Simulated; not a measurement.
The reference is Li in the bcc (W type) structure (space group Im-3m, No. 229; a = 3.435 Å; relaxed with 0.1 eV smearing). Axes: x, y, z lie along the cube axes.

The values are results of PBE/PAW, no spin-orbit coupling, not measurements.

For the base:

Pressure: 0.0 GPa

The change: biaxial strain −0.50 %, plane normal [001], relaxed out of plane (Cartesian); in-plane vectors clamped, the third vector and the atoms free.

**Question.** What happens to the out-of-plane strain and pressure?

**Answer.** The out-of-plane strain comes out as +0.97 %; the pressure (mean of the normal stresses, compression positive) stays 0.0 GPa.

Whether these cells are dynamically stable was not tested.
